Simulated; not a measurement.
```xyz
2
Lattice="14.0000 0.0000 0.0000 0.0000 11.0000 0.0000 0.0000 0.0000 4.7086" Properties=species:S:1:pos:R:3 pbc="T T T"
Rb     4.8481     5.5000     0.0000
Rb     9.1519     5.5000     2.3543
```

Level of theory: PBE (plane waves to 420 eV, PAW). Mesh 1×1×44. No spin polarisation. Repeated sideways with the period of the cell shown, so not wholly isolated. A hypothetical model. It keeps the symmetry and period of its start, so it need not be a minimum against all distortions. Pairing along the axis, which can open a gap, is among the distortions not tried. On relaxing, bonds broke or formed, so the name tells the start alone. Buckling under compression is shut out by symmetry and the short period.

Problem. Give the properties of this body.

Solution. 
| Property | Result |
|---|---|
| PBE gap | none (under 0.01 eV) |
| crossings of the Fermi level between Γ and the zone edge (49 points) | 2, each for both spins (ideal conductance 2 × 2e²/h) |
| axial stiffness dF/dε (strains of ±1.5 %, the atoms' sideways positions held fixed) | 2.7 nN |
